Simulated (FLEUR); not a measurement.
Input and output of a self-consistent single point for SiO₂ (P4_2/mnm, 6 atoms in the cell) (FLEUR).

Level of theory: FLEUR with PBE, all-electron FLAPW (FLEUR), scalar-relativistic valence.

The change in words: lattice scaled by 0.98. Reference geometry:
```yaml
crystal:
  lattice:
    - [4.16205, 0.00000, 0.00000]
    - [0.00000, 4.16205, 0.00000]
    - [0.00000, 0.00000, 2.64824]
  atoms:
    - { symbol: Si, position: [0.50000, 0.50000, 0.50000] }
    - { symbol: Si, position: [0.00000, 0.00000, 0.00000] }
    - { symbol: O, position: [0.69316, 0.69316, 0.00000] }
    - { symbol: O, position: [0.30684, 0.30684, 0.00000] }
    - { symbol: O, position: [0.80684, 0.19316, 0.50000] }
    - { symbol: O, position: [0.19316, 0.80684, 0.50000] }
```

Reference input (self-consistent single point, DFT, PBE, all-electron FLAPW (FLEUR), scalar-relativistic valence): Kmax = 4.2 1/bohr; GmaxXC = 16.8 1/bohr; xcFunctional = pbe; jspins = 1; l_soc = F; mode = hist; fermiSmearingEnergy = 0.0001 Htr; mesh (inpgen div1-3) = 4 4 6; inpgen gamma flag = true; Gmax = 16.8 1/bohr; numbands = 0; maxIterBroyd = 40. This run's input differs from it in these lines:

```diff
@@ -3,5 +3,5 @@
 &input film=f /
-4.1620530000 0.0000000000 0.0000000000
-0.0000000000 4.1620530000 0.0000000000
-0.0000000000 0.0000000000 2.6482390000
+4.0788120000 0.0000000000 0.0000000000
+0.0000000000 4.0788120000 0.0000000000
+0.0000000000 0.0000000000 2.5952740000
 1.8897261246
@@ -47,5 +47,5 @@
          <bravaisMatrix>
-            <row-1>    7.8651402860698036     0.0000000000000000     0.0000000000000000</row-1>
-            <row-2>    0.0000000000000000     7.8651402860698036     0.0000000000000000</row-2>
-            <row-3>    0.0000000000000000     0.0000000000000000     5.0044464224845786</row-3>
+            <row-1>    7.7078375937319752     0.0000000000000000     0.0000000000000000</row-1>
+            <row-2>    0.0000000000000000     7.7078375937319752     0.0000000000000000</row-2>
+            <row-3>    0.0000000000000000     0.0000000000000000     4.9043570782951402</row-3>
          </bravaisMatrix>
```

Log, with long lists cut:

```
 Iteration:     1   Distance:      30.27921886 me/bohr^3
 Iteration:     2   Distance:      27.02153103 me/bohr^3
 Iteration:     3   Distance:      10.60572095 me/bohr^3
 Iteration:     4   Distance:       3.93859014 me/bohr^3
 Iteration:     5   Distance:       0.91126882 me/bohr^3
   [... 6 lines left out ...]
 Iteration:    12   Distance:       0.00030221 me/bohr^3
 Iteration:    13   Distance:       0.00002019 me/bohr^3
 Iteration:    14   Distance:       0.00001800 me/bohr^3
 Iteration:    15   Distance:       0.00000149 me/bohr^3
 Reset of history
 Run finished successfully
 Stop message:
   Structural relaxation: new displacements generated

[file out, last iteration]
             iter=     16
[...]
          total density-effective poten   -1.3396966773E+03
          total charge density-energy d   -7.6603407626E+01
 Updated energy parameters for spin:           1
[...]
 fermi energy and band-weighting factors:
    1.010693

[...]
FERMIE:
          first approx. to ef    (T=0)  :   0.392737 htr   (energy of the highest occ. eigenvalue)
          number of occ. states  (T=0)  :        384
          first approx. to seigv (T=0)  :   2.065256 htr
          sum of weights of occ. states :  16.000000
          sum of semicore charge        :   0.000000 e
FERHIS:  Fermi-Energy by histogram:
          bandgap                     :   0.260098 htr
   [... lines left out ...]
          charge neutrality (T=0)     :   0.000000    (zero if the highest occ. eigenvalue is "entirely" occupied)
 Direct bandgap for spin            1 :   0.26009789369731884       Htr
 ---->    free energy=                      -881.2913032152 htr
   [... lines left out ...]
      extrapolation for T->0
 ---->    total electron energy=            -881.2913032152 htr
 ***** TOTAL FORCES ON ATOMS *****
 TOTAL FORCE FOR ATOM TYPE=  1  X=  3.854   Y=  3.854   Z=  2.452
                       FX_TOT= 0.000000 FY_TOT= 0.000000 FZ_TOT= 0.000000
 TOTAL FORCE FOR ATOM TYPE=  2  X= -2.365   Y= -2.365   Z=  0.000
                       FX_TOT= 0.010647 FY_TOT= 0.010647 FZ_TOT= 0.000000
```

The run converged in 15 iterations. FLEUR gives forces in its relaxation mode, with a further iteration, so its stop message speaks of a relaxation. Against the reference run the free energy goes up by 87.2 meV/atom, the largest force goes from 0.267 to 0.774 eV/Å and the gap on the mesh goes from 5.969 to 7.078 eV.

The starting cell comes from a database of computed structures (which also holds hypothetical and non-ambient phases and stackings), without a prior relaxation at this level. Its lattice was rescaled by a random factor within 2.5 % of one. For this run, on top of that: lattice scaled by 0.98. Values depend on the basis (sphere radii, cutoffs, local orbitals), which need not be converged. Here no local orbitals were used, and the s functions of oxygen are linearised at its 2s level, far below the conduction band. The gap and its rise under compression can therefore be much too large, and shouldn't be read as the material's true response.

Cost on one core of a shared machine: roughly 50 s.
